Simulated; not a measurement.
The parent structure is ZnS in the zinc blende structure (space group F-43m, No. 216; a = 5.443 Å).

(Cell as relaxed with PBE.)

Levels (PAW): PBE (420 eV, no SOC); PBEsol (420 eV, scalar-relativistic without spin-orbit coupling).

Each level relaxes its own structure.

| base | PBE | PBEsol |
|---|---|---|
| volume per atom | 20.16 Å³ | 19.21 Å³ |
| lattice parameter a | 5.443 Å | 5.357 Å |
| band gap | 2.02 eV | 2.09 eV |

One thing is altered: electrons 1.5×10^21 cm⁻³, on a uniform background at fixed cell.

| quantity | PBE | PBEsol |
|---|---|---|
| Fermi level relative to the doped band's edge (positive inside the band; to 0.05 eV) | +1.30 eV | ___ |
| gap character | direct at Γ | ___ |
| shift of the gap caused by the change | -0.03 eV | ___ |

Task: Given the PBE results, estimate those of PBEsol.

Result: 
- Fermi level relative to the doped band's edge (positive inside the band; to 0.05 eV), PBEsol: +1.20 eV
- gap character, PBEsol: direct at Γ
- shift of the gap caused by the change, PBEsol: -0.03 eV

PBE's Fermi level from band edge lies 0.10 eV above PBEsol's; the two agree on the gap character and shift of the gap caused by the change. Neither level is exact; PBEsol is the comparison here, not a measurement.

Carriers are added with a uniform compensating background; total energy and stress of such cells depend on the potential's zero and are not compared; many-body gap narrowing is missing at this level. Gaps are read on the SCF mesh and a high-symmetry path. Whether these cells are dynamically stable was not tested.
